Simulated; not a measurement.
# A self-consistent single point of YMgNi₄ (R3m, 6 atoms in the cell) with the unnamed code

Level of theory: PBEsol, default PAW files made with PBE (plane waves; the unnamed code).

The input file:

Unnamed-code input:
```yaml
crystal:
  lattice:
    - [0.000000, 3.481654, 3.481654]
    - [3.481654, 0.000000, 3.481654]
    - [3.481654, 3.481654, 0.000000]
  atoms:
    - { symbol: Y, position: [0.004146, 0.004146, 0.004146] }
    - { symbol: Mg, position: [0.250000, 0.250000, 0.250000] }
    - { symbol: Ni, position: [0.623450, 0.623450, 0.623450], spin: 2.0 }
    - { symbol: Ni, position: [0.129650, 0.623450, 0.623450], spin: 2.0 }
    - { symbol: Ni, position: [0.623450, 0.623450, 0.129650], spin: 2.0 }
    - { symbol: Ni, position: [0.623450, 0.129650, 0.623450], spin: 2.0 }
basis:
  ecutwfc: 30.9 Ry
kpoints:
  mp_grid: { grid: [6, 6, 6] }
hamiltonian:
  xc: pbesol
  pseudopotentials: { kind: paw }
magnetization:
  spin_polarized: true
scf:
  occupations: { method: fermi_dirac, width: 0.0073 Ry }
output:
  forces: true
  eigenvalues: true
  stress: true
```

Output (repeated stretches shortened):

```
WARN dft: RAYON_NUM_THREADS=1 ignored (pool sized by the plan → 1); use --threads N
Pseudopotentials: kind: paw
Pseudopotential: Y, paw, valence charge 11
Pseudopotential: Mg, paw, valence charge 10
Pseudopotential: Ni, paw, valence charge 18
Crystal: 6 atoms, lattice volume = 84.409 Å³
Basis set: ecut = 420.4159175005146 eV, 1639 PW (Γ), exchange–correlation on 72×72×72 points (8 copies of the dense FFT grid, shifted against one another)
Bands: 61, of which v1, the nominal top of the filled ones, is band 47 counted from 1 (46 counted from 0)
Symmetry: 6 space group operations
Space group: R3m (ITA 160), of the structure as read, at distance tolerance 4.4e-5 Å
Magnetic group: BNS 160.65 (UNI 1295), of the structure as read, at distance tolerance 4.4e-5 Å
k-points: 32 of 216 (time reversal used)
PAW frozen core: Y, regenerated for the run's functional, and the local potential with it
PAW frozen core: Mg, regenerated for the run's functional, and the local potential with it
PAW frozen core: Ni, regenerated for the run's functional, and the local potential with it
Initial density: superposition of atomic densities (chi_scale 0.1, normalization cell, long waves kept (reshape's long-wave potential 0.00 eV rms))
Starting moments: Σ|m| = 8 μB on 4 of 6 sites
Initial wavefunctions: pseudopotential atomic-orbital guess
Eigensolver: davidson
Functional: x = pbesol(κ = 0.804, μ = 0.12345679012345678), c = pbesol(β = 0.046)
SCF iter   1: F=—  HF=-28931.818850 eV  |F-HF|=—  |Δ(HF+E_count)|=         —  Δρ=2.14e-1 (↑2.14e-1 ↓5.67e-2)  dr2=1.75e1  dr2_m=1.31e1  M=2.369 μB ∫|m|=2.869 μB  β_m=0.30  ethr=3.10e-3  ⟨swp⟩=5.8  Hψ=12859  notcnv=0  defer=22
Mixer restart at iter 1: flushing history
all-band conjugate gradients solve this SCF's bands
preconditioner: auto → Kerker (q_TF=auto, 2.773 Å⁻¹)
spin=Collinear: Kerker preconditioning applied to the charge; magnetization (m = ρ↑ − ρ↓) channel mixes plain (no charge-response kernel on spin).
SCF iter   2: F=—  HF=-28925.572323 eV  |F-HF|=—  |Δ(HF+E_count)|=    6.25e0  Δρ=1.33e-1 (↑1.03e-1 ↓1.33e-1)  dr2=7.97e-1  dr2_m=1.06e1  M=1.432 μB ∫|m|=1.936 μB  β_m=0.45  ethr=3.10e-3  ⟨swp⟩=2.8  Hψ=8185  notcnv=0  defer=176
   [... lines left out ...]
SCF iter  13: F=—  HF=-28929.405708 eV  |F-HF|=—  |Δ(HF+E_count)|=   2.14e-7  Δρ=5.97e-6 (↑5.97e-6 ↓3.47e-6)  dr2=4.22e-8  dr2_m=6.18e-9  M=-0.000 μB ∫|m|=0.000 μB  β_m=0.99  ethr=1.95e-9  ⟨swp⟩=2.0  Hψ=4772  notcnv=0  defer=322
SCF iter  14: F=—  HF=-28929.405708 eV  |F-HF|=—  |Δ(HF+E_count)|=   1.12e-8  Δρ=7.21e-6 (↑6.34e-6 ↓7.21e-6)  dr2=1.07e-7  dr2_m=1.19e-9  M=-0.000 μB ∫|m|=0.000 μB  β_m=0.99  ethr=4.54e-11  ⟨swp⟩=2.0  Hψ=6639  notcnv=0  defer=322
SCF iter  15: F=—  HF=-28929.405708 eV  |F-HF|=—  |Δ(HF+E_count)|=   4.69e-9  Δρ=3.90e-6 (↑3.90e-6 ↓2.69e-6)  dr2=2.70e-8  dr2_m=3.25e-10  M=-0.000 μB ∫|m|=0.000 μB  β_m=0.78  ethr=4.54e-11  ⟨swp⟩=2.0  Hψ=5263  notcnv=0  defer=322
SCF iter  16: F=-28929.405708 eV  HF=-28929.405708 eV  |F-HF|=2.69e-9  |Δ(HF+E_count)|=   3.86e-9  Δρ=1.24e-6 (↑1.04e-6 ↓1.24e-6)  dr2=3.06e-9  dr2_m=8.74e-12  M=-0.000 μB ∫|m|=0.000 μB  ethr=2.90e-11  ⟨swp⟩=7.9  Hψ=15766  notcnv=0
SCF 1 converged in 16 iterations: F = -28929.405708 eV  dr2 = 3.06e-9
WARN: the starting moments were not kept: the SCF closed with an absolute magnetisation of 1.4e-5 μB, where they sum to 8 μB in size (4 sites) …
SCF converged after 16 iterations
Magnetization: -0.0000 μB (46.5000 up, 46.5000 down)
Absolute magnetization: 0.0000 μB (∫|ρ↑−ρ↓|, with the PAW one-centre terms)
Spin contamination: 0.0000 ħ² per cell (⟨S²⟩ above its minimum at these occupations)
Per-site moments (μB) at R_I (Å): [(6.094620648110702e-7, 1.181512593615052), (1.6893526106473255e-7, 1.1895012946118204), (-2.8874790586204423e-6, 1.0029416012740848), (-2.683185627532961e-6, 1.0029416012740848), (-2.6831856275816843e-6, [...]
Free energy (F): -28929.405708 eV
Harris-Foulkes:  -28929.405708 eV  (|F-HF|=2.69e-9)
Internal energy: -28929.234535 eV  (E = F + TS)
E sigma→0 (E₀):  -28929.320121 eV
Entropy (-TS):   -0.171173 eV (-28.529 meV/atom)
Fermi energy:    14.421998 eV
--- Per-component energies (eV) ---
  E_band       = -1701.045900
  E_kinetic    = 1520.800037
  E_local      = -18636.919503  (includes V_loc(G=0)·N_el)
  E_nonlocal   = 2694.173063
  E_hartree    = 7788.671483
  E_xc         = -541.001149
  E_vxc        = -676.263484  (∫ρ·V_xc dr)
  E_paw        = -9436.726607  (= ΣΔE_a)
  E_vpaw       = -2180.190201  (= ΣTr[D̂ρ^β])
  E_aug_tail   = 0.001957  (compensation charges beyond the density's cutoff)
  E_ewald      = -12319.230607
  E_core_change = 0.996790  (= ΣΔE_core)
  E_smearing   = -0.171173  (= −TS)
  E_closure    = -0.000000  (closes the sum)
   [... lines left out ...]
  max |Σ_I F_I| component: 1.20e-6 eV/Å
--- Stress (GPa, compression-positive) ---
       -3.081721       0.187842       0.187842
        0.187842      -3.081721       0.187842
        0.187842       0.187842      -3.081721
  P = ⅓ Tr σ = -3.0817 GPa (-30.817 kbar)
  The stress holds the Pulay correction. Without it, at fixed plane waves, as pw.x and ABINIT print it: P = -3.1080 GPa
--- Band table (eV; the first three rows and the last of 64) ---
  k-point 0 ↑: bands = ["-88.1856", "-88.1606", "-88.1606", "-88.1527", "-60.3581", "-48.9362", "-48.7850", "-48.7850", "-48.7813", "-48.6943", "-48.6943", "-48.6525", "-48.6525", "-48.6514", "-48.6301", "-48.6148", "-48.6148", "-27.3101", [...]
  k-point 1 ↑: bands = ["-88.1843", "-88.1618", "-88.1606", "-88.1529", "-60.3581", "-48.9275", "-48.7868", "-48.7820", "-48.7788", "-48.6927", "-48.6923", "-48.6589", "-48.6538", "-48.6523", "-48.6336", "-48.6187", "-48.6151", "-27.3106", [...]
  k-point 2 ↑: bands = ["-88.1810", "-88.1648", "-88.1606", "-88.1531", "-60.3581", "-48.9073", "-48.7928", "-48.7756", "-48.7734", "-48.6893", "-48.6857", "-48.6710", "-48.6599", "-48.6556", "-48.6402", "-48.6268", "-48.6154", "-27.3123", [...]
  k-point 31 ↓: bands = ["-88.1809", "-88.1606", "-88.1606", "-88.1574", "-60.3581", "-48.8947", "-48.7960", "-48.7747", "-48.7747", "-48.6842", "-48.6842", "-48.6791", "-48.6527", "-48.6527", "-48.6353", "-48.6353", "-48.6301", "-27.3186", [...]
```

The run converged in 16 iterations.

The starting cell comes from a database of computed structures (which also holds hypothetical and non-ambient phases and stackings), without a prior relaxation at this level. Its lattice was rescaled by up to half a per cent. One atom was moved a little off its site on purpose. The starting moments vanished: the run ended non-magnetic, which need not be the lowest state. The program warned that a starting moment was not kept. With a pressure of about -3 GPa the cell is away from its equilibrium volume at this level. The unnamed code's pressure includes its estimate of the finite-basis (Pulay) stress.

Cost on one core of a shared machine: roughly 60 s.
